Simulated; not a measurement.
System: Y vacancy in YPd3 (Pm-3m) (neutral cell). The step: one Pd neighbour of the other sublattice jumps into the vacancy and becomes an antisite; the atom moves 2.81 Å along (0.48, 0.48, 0.00) of the unit cell; from a vacant Y site with 12 nearest neighbours to a vacant Pd site with 12 nearest neighbours, Pd on the Y site 2.92 Å away; the moving atom starts with neighbours 4 Pd at 2.84, 4 Pd at 2.96; 2 Y at 2.92, Y at 2.99 Å and ends with 4 Pd at 2.82, 6 Pd at 2.85, Pd at 2.89 Å. DFT values are from the program (plane-wave PAW, 420 eV unless said) in a cell of 32 host sites, spin-restricted, static, with no finite-size correction. Forms of the defect that were not tried may lie lower. The order of the sites in energy changes with the mesh. For the PBE band: the program found a first-order saddle point.

```json
[
 {"Level": "CHGNet universal potential (has no charge state), its own band", "Forward barrier (eV)": "0.64", "Cost of the band or of the saddle's single point": "-"},
 {"Level": "PBE, a 2×2×2 k-point mesh shifted by half a step, band relaxed", "Forward barrier (eV)": "0.82", "Cost of the band or of the saddle's single point": "roughly 50 core-minutes"},
 {"Level": "PBE, a 4×4×4 k-point mesh shifted by half a step, same geometries", "Forward barrier (eV)": "0.85", "Cost of the band or of the saddle's single point": "around 8 core-minutes (rough)"},
 {"Level": "r2SCAN at 500 eV, a 2×2×2 k-point mesh shifted by half a step, same geometries", "Forward barrier (eV)": "?", "Cost of the band or of the saddle's single point": "roughly 3 core-minutes"}
]
```

### Question
Fill in the missing entries.

### Answer

- r2SCAN at 500 eV, a 2×2×2 k-point mesh shifted by half a step, same geometries, Forward barrier (eV): 0.79

The program is a first-principles code.
